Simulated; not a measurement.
The reference is CdTe in the zinc blende structure (space group F-43m, No. 216; a = 6.558 Å).

The other end (x = 1) is ZnTe in the zinc blende structure (space group F-43m, No. 216): 28.56 Å³/atom, gap 1.79 eV.

All numbers come from r2SCAN (PAW; 500 eV plane waves; no spin-orbit coupling).

For the base:

```
Item                                 Value
---------------------  -------------------
Volume per atom                   35.25 Å³
Band gap                           1.17 eV
Valence-band top at Γ  0.00, 0.00, 0.00 eV
```

It is then changed as follows: Zn replaces 33.3 % of the Cd, ordered in a cell of 6 atoms (starting symmetry I-4m2) and fully relaxed.

Tabulated Pauling electronegativity and covalent radius: Cd 1.69, 1.44 Å; Zn 1.65, 1.22 Å.

Starting cell:

```
ZnCd2Te3
1.0
    0.00000    -3.20816    -3.20816
    0.00000    -3.20816     3.20816
   -9.62447     3.20816     0.00000
Te Zn Cd
3 1 2
Cartesian
 -4.81223  -1.60408   1.60408
 -1.60408  -1.60408  -1.60408
 -8.02039  -1.60408  -1.60408
  0.00000   0.00000   0.00000
 -6.41631   0.00000   0.00000
 -3.20816  -3.20816   0.00000
```

Question: What does the calculation give for the volume per atom, band gap, mean first-shell distances, mixing energy and valence-band top at Γ after the change?

Answer: The volume per atom shrinks by 2.34 Å³, from 35.25 Å³ to 32.91 Å³; the band gap increases by 0.10 eV, from 1.17 eV to 1.27 eV; the mean first-shell distances is Cd–Te 2.826 Å (end compound 2.840 Å), Zn–Te 2.680 Å (end compound 2.647 Å); the mixing energy comes out as +12 meV/atom; the valence-band top at Γ (three highest levels, from the VBM) changes from 0.00, 0.00, 0.00 eV to 0.00, 0.00, -0.10 eV.

Each cell is one ordered arrangement of few atoms, which overstates ordering effects compared with a random alloy. With Te present, leaving out spin-orbit coupling can change the band edges. No phonon test of stability was made.
